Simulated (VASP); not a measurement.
BN: transverse stress against strain

BN (zinc blende, F-43m, 5.896 Å³/atom and stress up to 0.06 GPa in the relaxed cell, cube axes along x, y and z) under an equal strain ε along x and y, with z held. r2SCAN in VASP (plane waves, PAW), 600 eV, 14×14×14 Γ-centred mesh, Gaussian smearing 0.05 eV; ions are relaxed, or left where forces stay under 0.02 eV/Å, within the symmetry of each cell. Stress is positive for a compressed cell.

Here s stands for strain and y for stress zz.

| strain (%) | stress zz (GPa) |
|---|---|
| -1.50 | 5.73 |
| -1.00 | 3.76 |
| -0.50 | 1.87 |
| 0.00 | 0.06 |
| 0.50 | -1.66 |
| 1.00 | -3.32 |
| 1.50 | -4.89 |
| 3.00 | ? |

Q: Fit y against s with a straight line, and predict the withheld value at s = 3.00.

A: Means: s 0, y 0.221. About the means, the sum of products is -24.775 and the sum of squares of s is 7.0000; the slope is their ratio. Least squares gives y = 0.221 - 3.5393·s. Residuals (row less fit): 0.200, 0.000, -0.121, -0.161, -0.111, -0.002, 0.198; standard error 0.163 (degrees of freedom: 5). The slope gives the elastic constant 2C12 = 354 ± 6 GPa (± standard error of the fit, which holds the terms cut off). At the withheld row, y = 0.221 - 3.5393 × 3.0 = -10.397 GPa. The calculation gives -9.22 GPa, 1.177 GPa above the prediction (7.9 % of the range of y in the table). The row lies outside the fitted rows, so this is an extrapolation. From the scatter of the fitted rows alone, a prediction at this place has a standard error of 0.253 GPa, so the miss is 4.7 times that.

A polynomial of degree 2 through the 12 other runs of the series gives -9.16 there, so most of the miss is curvature that the fit leaves out. Rows are the converged runs of the series near zero and its far end, less any whose ions stayed unrelaxed beside relaxed ones; series whose fitted rows scatter by over a few per cent of the range, as at a crossing or softening among them, aren't shown in this form. Most that stay on the fit to the last digits aren't either.
